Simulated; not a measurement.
free sheet of monolayer 1H MoTe2: Te40Mo20, 3 atomic planes, area 219 Å², cell height 16.6 Å with vacuum; both faces free, started from the relaxed sheet, in-plane cell fixed at 1.000 times the relaxed lattice. Calculation: PBE, large-core Te (plane waves, PAW). Mean temperature 293 K, 10.8 ps sampled after 4.4 ps of Langevin dynamics; k-points: Γ only; no spin polarisation or spin-orbit coupling.

A denser in-plane k-mesh moves the forces of one frame by 0.01 eV/Å rms. Bonds are counted up to Mo-Te 3.15 Å; heights count from the centre of mass. The in-plane rms motion is given per axis. The periodic cell leaves out ripples longer than itself, so the motion along the normal would be larger in a wider free sheet.

```json
[
 {"plane (from the bottom)": "1", "atoms": "Te20", "start height (Å)": "-1.81", "mean height (Å)": "-1.82", "spread of site heights (Å)": "0.00", "rms motion, normal (Å)": "0.07", "rms motion, in plane (Å)": "0.07", "in-plane shift from the start (Å)": "0.00", "coordination": "3.0"},
 {"plane (from the bottom)": "2", "atoms": "Mo20", "start height (Å)": "0.00", "mean height (Å)": "…", "spread of site heights (Å)": "…", "rms motion, normal (Å)": "…", "rms motion, in plane (Å)": "…", "in-plane shift from the start (Å)": "…", "coordination": "…"},
 {"plane (from the bottom)": "3", "atoms": "Te20", "start height (Å)": "1.81", "mean height (Å)": "…", "spread of site heights (Å)": "…", "rms motion, normal (Å)": "…", "rms motion, in plane (Å)": "…", "in-plane shift from the start (Å)": "…", "coordination": "…"}
]
```

Task: What belongs in the gaps?

Result: 
- 3, mean height (Å): 1.82
- 3, spread of site heights (Å): 0.00
- 3, rms motion, normal (Å): 0.07
- 3, rms motion, in plane (Å): 0.07
- 3, in-plane shift from the start (Å): 0.00
- 3, coordination: 3.0
- 2, mean height (Å): 0.00
- 2, spread of site heights (Å): 0.00
- 2, rms motion, normal (Å): 0.05
- 2, rms motion, in plane (Å): 0.07
- 2, in-plane shift from the start (Å): 0.00
- 2, coordination: 6.0
